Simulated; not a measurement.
The parent structure is Hf in the hcp (Mg type) structure (space group P6_3/mmc, No. 194; relaxed with 0.1 eV smearing).

```xyz
2
Lattice="3.2040 0.0000 0.0000 -1.6020 2.7747 0.0000 0.0000 0.0000 5.0726" Properties=species:S:1:pos:R:3 pbc="T T T"
Hf     1.6020     0.9249     3.8044
Hf     0.0000     1.8498     1.2681
```

Cartesian axes are those of the cell as printed.

The values are results of PBE (PAW, no SOC), not measurements.

Modification: uniaxial strain ε_xx = +2.00 %, all other strain components held at zero, atoms relaxed at fixed cell.

Task: Predict the new energy relative to the base.

Result: The energy grows by 4.7 meV/atom.

Task: What does the calculation give for the largest internal atomic displacement after the change?

Result: The largest internal atomic displacement is 0.014 Å.

No phonon test of stability was made. All final runs are without spin polarisation.
